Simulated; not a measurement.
Starting structure for the (100) surface of rock-salt TaC, S on all C sites of the second plane (bottom of the slab: a bare face, its two planes held).

```
CELL_PARAMETERS angstrom
      3.16473     0.00000     0.00000
      0.00000     3.16473     0.00000
      0.00000     0.00000    28.00000
ATOMIC_POSITIONS crystal
  C  0.00000 0.00000 0.29398
  Ta 0.50000 0.50000 0.29398
  C  0.50000 0.50000 0.37390
  Ta 0.00000 0.00000 0.37390
  C  0.00000 0.00000 0.45382
  Ta 0.50000 0.50000 0.45382
  C  0.50000 0.50000 0.53375
  Ta 0.00000 0.00000 0.53375
  S  0.00000 0.00000 0.61988
  Ta 0.50000 0.50000 0.61988
  C  0.50000 0.50000 0.70602
  Ta 0.00000 0.00000 0.70602
```

Level of theory: PBE (plane waves to 420 eV, PAW).

Slab: 12 atoms, 11.5 Å thick at the start; k 12x12x1, smearing 0.1 eV, dipole-corrected; 4 atoms held, the rest relaxed; symmetry of the start imposed; no spin, no spin-orbit, no U. Held atoms (counted from 1): 1, 2, 3, 4.

Task: Which atoms move most when this structure relaxes, how far, and what energy is gained?

Result: the energy falls by 2.84 eV; 1 C–Ta, 1 S–Ta, 4 Ta–Ta bonds broke. It is one candidate, not shown to be the stable structure of the face. Moves over a fifth of the largest (Å, atoms counted from 1):

| atom | Δx | Δy | Δz |
|---|---|---|---|
| C11 | 0.00 | 0.00 | 1.19 |
| Ta12 | 0.00 | 0.00 | 1.08 |
| S9 | 0.00 | 0.00 | 0.99 |
| Ta10 | 0.00 | 0.00 | -0.29 |

Path of the relaxation:

| step | E − E_final (eV) | largest force component (eV/Å) |
|---|---|---|
| 1 | 2.839 | 1.649 |
| 3 | 2.567 | 1.011 |
| 4 | 1.981 | 2.259 |
| 6 | 0.528 | 1.053 |
| 7 | 0.264 | 0.637 |
| 9 | 0.010 | 0.167 |
| 10 | 0.004 | 0.201 |
| 12 | 0.000 | 0.016 |
